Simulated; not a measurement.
Take CsPbCl₃ in the cubic perovskite structure (space group Pm-3m, No. 221) as the base.

```
CsPbCl3
1.0
    5.73565     0.00000     0.00000
    0.00000     5.73565     0.00000
    0.00000     0.00000     5.73565
Cs Pb Cl
1 1 3
Direct
  0.00000   0.00000   0.00000
  0.50000   0.50000   0.50000
  0.00000   0.50000   0.50000
  0.50000   0.50000   0.00000
  0.50000   0.00000   0.50000
```

Cartesian axes are those of the cell as printed.

All numbers come from PBE (PAW, no spin-orbit coupling), earlier PAW set.

Base values:

```
Quantity                        Result
-----------------------------  -------
Band gap                       2.22 eV
Shortest interatomic distance  2.868 Å
```

It is then changed as follows: uniaxial stress, 2 GPa tension along x, with the cell and atoms free to relax against it.

Question: What happens to the band gap, electron mass, shortest interatomic distance and energy relative to the base?

Answer: The band gap shrinks by 0.154 eV, from 2.22 eV to 2.06 eV; the electron mass is 0.14 mₑ along x, 0.93 mₑ across (at R); the shortest interatomic distance drops by 0.023 Å (2.868 Å → 2.845 Å); the energy grows by 16 meV/atom.

With Pb present, leaving out spin-orbit coupling can change the band edges. Load acts through the strain it causes; cell and atoms are relaxed under it. Effective masses come from finite differences of ±0.01 Å⁻¹. Beyond what the load breaks, stability against distortions was not tested. Many cubic perovskites are stable only at high temperature; tilts and polar distortions were not tested. This is not the structure that CsPbCl3 has at room temperature and ambient pressure.
